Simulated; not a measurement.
Al vacancy in CoAl (Pm-3m) (start: the Al site; 54-site cell, 4×4×4 shifted sampling), charge 0. Calculation: PBE, PAW (plane waves to 420 eV).

```yaml
total_energy_of_the_defect_cell: -152410.1005 eV
total_energy_of_the_perfect_cell: -152950.6518 eV
"μ(Al) in fcc Al, atoms added −1": -537.5045 eV
"Δμ(Al), Co-rich": -1.183 eV
```

Q: Work out the formation energy.

A: E_f = E(defect) − E(perfect) − Σ n μ = 540.551 − (538.687) = 1.86 eV.
